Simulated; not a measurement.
# Step by step: energy of one form of HfO2 over another

We look at the energy of one form of HfO2 over another. The value is E(A) − E(B), in meV per atom.

A: HfO2 (Pbca), 24 atoms in the cell; this is a cell whose start was taken from, or built on, an entry of a structure database, and that this text hasn't matched to a measured one.
```
CELL_PARAMETERS angstrom
     -5.10506     0.00000     0.00000
      0.00000     0.00000    -5.26835
      0.00000   -10.09322     0.00000
ATOMIC_POSITIONS crystal
  Hf 0.24608 0.53558 0.88432
  Hf 0.75392 0.46442 0.11568
  Hf 0.25392 0.03558 0.11568
  Hf 0.74608 0.96442 0.88432
  Hf 0.74608 0.46442 0.61568
  Hf 0.25392 0.53558 0.38432
  Hf 0.75392 0.96442 0.38432
  Hf 0.24608 0.03558 0.61568
  O  0.00246 0.73853 0.52250
  O  0.99754 0.26147 0.47750
  O  0.49754 0.23853 0.47750
  O  0.50246 0.76147 0.52250
  O  0.50246 0.26147 0.97750
  O  0.49754 0.73853 0.02250
  O  0.99754 0.76147 0.02250
  O  0.00246 0.23853 0.97750
  O  0.37527 0.37285 0.71093
  O  0.62473 0.62715 0.28907
  O  0.12473 0.87285 0.28907
  O  0.87527 0.12715 0.71093
  O  0.87527 0.62715 0.78907
  O  0.12473 0.37285 0.21093
  O  0.62473 0.12715 0.21093
  O  0.37527 0.87285 0.78907
```

B: HfO2 (P2₁/c), 12 atoms in the cell.
```
CELL_PARAMETERS angstrom
      5.16079     0.00000    -0.00470
      0.00000     5.21227     0.00000
     -0.89243     0.00000     5.27670
ATOMIC_POSITIONS crystal
  Hf 0.27575 0.45714 0.70842
  Hf 0.72425 0.54286 0.29158
  Hf 0.72425 0.95714 0.79158
  Hf 0.27575 0.04286 0.20842
  O  0.44914 0.74279 0.97673
  O  0.55086 0.25721 0.02327
  O  0.55086 0.24279 0.52327
  O  0.44914 0.75721 0.47673
  O  0.06716 0.32870 0.34841
  O  0.93284 0.67130 0.65159
  O  0.93284 0.82870 0.15159
  O  0.06716 0.17130 0.84841
```

Method: PAW, neutral cells at 0 K with nuclei at rest, on structures from PBE. The program runs with its default PAW set. Other levels take these structures. The lattices are those relaxed with PBE, so at other levels the solids can be strained, which adds to the spread. Larger cells are relaxed from a start prepared with the learned potential CHGNet, on a coarser mesh till forces fall under 0.03 eV/Å, which some starts already meet. A dispersion term (D3(BJ), or D4 for r2SCAN) was computed beside these levels and is taken off wherever the name lacks it. Spin-orbit coupling is left out.

Total energies of the cells in eV, at zero smearing width. They compare only within one column; the weights balance every element.

```json
[
 {"cell": "A: HfO2 (Pbca)", "atoms": "24", "weight": "+1", "PBE": "-134892.88305", "RPBE": "-135019.09514"},
 {"cell": "B: HfO2 (P2₁/c)", "atoms": "12", "weight": "−2", "PBE": "-67446.72016", "RPBE": "-67509.91839"}
]
```

PBE: (-134892.88305) − 2 × (-67446.72016) = 0.557 eV; dividing by 24 atoms gives 23 meV/atom.

RPBE: (-135019.09514) − 2 × (-67509.91839) = 0.742 eV; dividing by 24 atoms gives 31 meV/atom.

What follows from the PBE value: Against the thermal energy at 300 K, k_BT = 25.9 meV, the difference of 23.2 meV per atom is 0.90 k_BT. To turn the order at 1000 K, where k_BT = 86.2 meV, the higher one would need 0.27 k_B per atom more entropy.
